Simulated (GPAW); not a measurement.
## A short convergence ladder for Bi (R-3m, 2 atoms in the cell)

```
CELL_PARAMETERS angstrom
      4.14499    -2.26363     0.00000
      4.14499     2.26363     0.00000
      2.90880     0.00000     3.72073
ATOMIC_POSITIONS crystal
  Bi 0.23824 0.23824 0.23824
  Bi 0.76600 0.76600 0.76600
```

Base method: PBEsol, GPAW PAW datasets PBEsol (made by gpaw-setup) (plane waves; GPAW).

Base settings: mode = pw; ecut = 550 eV; xc = PBEsol; kpts = 3 3 3; mesh shift (steps) = 0 0 0; occupations.name = methfessel-paxton; occupations.width = 0.1 eV; occupations.order = 0; nbands = -10; convergence.density = 1e-05 e/electron.

Core times come from one kind of shared machine, to one figure; runs under 30 s give none.

**The relaxed cell against the cutoff**

On Bi (R-3m, 2 atoms in the cell): atoms on their sites.

In this ladder: nbands = -8; convergence.bands = -6; optimizer = LBFGS; fmax = 0.03 eV/Å.

The mesh stays at the base's, so the ladder's end is converged at best in this setting alone.

Only quantities that move along the ladder and can be compared are tabulated.

| ecut | relaxed volume (Å³/atom) | relaxation steps | core time / last (rough) |
|---|---|---|---|
| 275 eV | 28.346 | 9 | 0.4 |
| 330 eV | 30.243 | 7 | 0.4 |
| 385 eV | 32.734 | 6 | 0.4 |
| 470 eV | 34.284 | 5 | 0.4 |
| 550 eV | 34.490 | 4 | 0.5 |
| 660 eV | 34.458 | 4 | 0.5 |
| 825 eV | 34.473 | 4 | 0.5 |
| 1100 eV | 34.461 | 4 | 1 |

Coarsest ecut that holds the relaxed volume within 0.069 Å³/atom of the last step, with all finer ones: 550 eV; the step before is off by 0.18 Å³/atom.

At the lowest cutoff the cell relaxes to a volume 18 % smaller than at the highest.

On the base run: the starting cell has typed, rounded lattice constants, without a prior relaxation at this level. Its lattice was rescaled by up to half a per cent. One atom was moved a little off its site on purpose.
